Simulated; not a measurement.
For TiH2 (I4/mmm, No. 139, 3 atoms in the cell; start mp-24726; the tetragonally distorted fluorite structure, which TiH2 takes at low temperature; the cubic fluorite form is the high-temperature phase), PBE-D3(BJ) (PAW) gives:

- equilibrium lattice constant a = 3.161 Å
- c axis length = 4.121 Å

**Question.** What does r²SCAN+rVV10 (PAW) give for the same quantities?

**Answer.** 
- lattice constant a: 3.189 Å (rises by 0.9 %)
- lattice parameter c: 4.165 Å (increases by 1.1 %)

Changes are worked out from the printed values.

Unless a cell is named, each level is at its own relaxed cell (PBE-D3(BJ) 6.86, r²SCAN+rVV10 7.06 Å³/atom).

Caveats: the relaxation could not lower the start's symmetry, so the cell can be a saddle point above a distorted one (PBE-D3(BJ), r²SCAN+rVV10). The program's density-functional and Hartree–Fock values are scalar-relativistic unless marked +SOC, with PAW data made under PBE.

A start named mp-… is a Materials Project structure, which need not be a measured phase.
